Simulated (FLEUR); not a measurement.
Short convergence ladders for Ir (Fm-3m, 1 atom in the cell)

```
CELL_PARAMETERS angstrom
      0.00000     1.91040     1.91040
      1.91040     0.00000     1.91040
      1.91040     1.91040     0.00000
ATOMIC_POSITIONS crystal
  Ir 0.00000 0.00000 0.00000
```

Base method: FLEUR with PBE, all-electron FLAPW (FLEUR), scalar-relativistic valence.

Base settings: Kmax = 4 1/bohr; GmaxXC = 20 1/bohr; xcFunctional = pbe; jspins = 1; l_soc = F; mode = hist; fermiSmearingEnergy = 0.00367493 Htr; mesh (inpgen div1-3) = 7 7 7; inpgen gamma flag = false; Gmax = 20 1/bohr.

Core times come from one kind of shared machine, to one figure; runs under 30 s give none.

**The width of Fermi-Dirac smearing**

In this ladder: kpt_div = 12 12 12; kpt_gamma = true.

Narrow widths need finer meshes than wide ones, so the last steps can hold mesh noise.

Only quantities that move along the ladder and can be compared are tabulated; the force on the single atom is zero by symmetry.

```csv
fermiSmearingEnergy,free energy less the last step's (meV/atom),energy extrapolated to zero width less the last step's (meV/atom)
0.0367493 Htr,-1466.47,-70.74
0.0183747 Htr,-367.92,15.21
0.0110248 Htr,-119.34,16.49
0.00734986 Htr,-44.78,8.94
0.00367493 Htr,-7.21,0.63
0.00183747 Htr,0.00,0.00
```

Widest fermiSmearingEnergy that holds the energy extrapolated to zero width within 2 meV/atom of the last step, with all finer ones: 0.00367493 Htr; the step before is off by 8.9 meV/atom.

Widest fermiSmearingEnergy that holds the free energy within 5 meV/atom: not settled: the last two steps still differ by 7.2 meV/atom, over half the tolerance, so the ladder does not show it.

The extrapolation to zero width removes most of the smearing's effect on the energy.

**The mesh under tetrahedron occupations**

In this ladder: mode = tetra; fermiSmearingEnergy = 0.0001 Htr; kpt_gamma = true.

Only quantities that move along the ladder and can be compared are tabulated.

| kpt_div | free energy less the last step's (meV/atom) | core time / last (rough) |
|---|---|---|
| 6 6 6 | 259.08 | – |
| 8 8 8 | 174.85 | – |
| 9 9 9 | 116.02 | – |
| 12 12 12 | 64.57 | – |
| 14 14 14 | 47.99 | – |
| 18 18 18 | 25.66 | 0.3 |
| 22 22 22 | 14.20 | 0.3 |
| 28 28 28 | 4.85 | 0.7 |
| 34 34 34 | 0.00 | 1 |

Coarsest kpt_div that holds the free energy within 2 meV/atom: not settled: the last two steps still differ by 4.9 meV/atom, over half the tolerance, so the ladder does not show it.

On the base run: the starting cell has typed, rounded lattice constants, without a prior relaxation at this level. Its lattice was rescaled by up to half a per cent. Spin polarisation is off. Values depend on the basis (sphere radii, cutoffs, local orbitals), which need not be converged.

Left out of this page: 1 run of the series failed or unconverged; 1 run of the series outside the window shown, repeating another row's setting, or not comparable.
